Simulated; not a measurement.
rock salt MgS, (001) cell, on its own PBE lattice.

```
CELL_PARAMETERS angstrom
      3.69817     0.00000     0.00000
      0.00000     3.69817     0.00000
      0.00000     0.00000     5.23000
ATOMIC_POSITIONS crystal
  Mg 0.00000 0.00000 0.00000
  S  0.50000 0.50000 0.00000
  Mg 0.50000 0.50000 0.50000
  S  0.00000 0.00000 0.50000
```

Methods: PBE (plane waves to 420 eV, PAW); r2SCAN (plane waves to 500 eV, PAW); HSE06 (plane waves to 420 eV, PAW). Geometries and values that name no level are of the first. No spin–orbit coupling; PBE gaps are too small against experiment. Its k-point mesh 8×8×6, Fermi–Dirac width 0.01 eV. HSE06 ran on meshes of its own (5×5×4); its edges and gaps are taken over the mesh and over extra points off it, mostly where PBE has its edges.

All levels ran on one geometry.

```csv
level,mesh,gap (eV),valence edge over the mean potential (eV),conduction edge (eV)
PBE,8×8×6,2.76,3.43,6.18
r2SCAN,8×8×6,3.43,3.20,6.63
HSE06,5×5×4,___,___,___
```

Question: Some entries are withheld; supply them.

Answer: 
- HSE06, gap (eV): 3.77
- HSE06, valence edge over the mean potential (eV): 2.76
- HSE06, conduction edge (eV): 6.53
